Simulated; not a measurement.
The reference is SnSe in the rock salt structure (space group Fm-3m, No. 225; a = 6.060 Å).

All numbers come from PBE, PAW, 420 eV (scalar-relativistic without spin-orbit coupling), earlier PAW set.

Before the change:

| Property | Value |
|---|---|
| Pressure | 0.0 GPa |

One thing is altered: every lattice vector is shortened by 3.94 %; the atoms relax in the strained cell.

Predict the new pressure.

The pressure goes from zero to 7.6 GPa.

What does the calculation give for the energy relative to the base after the change?

The energy grows by 67 meV/atom.

No phonon test of stability was made. All final runs are without spin polarisation. Gaps under 0.05 eV, about the width of the smearing, are given as zero.
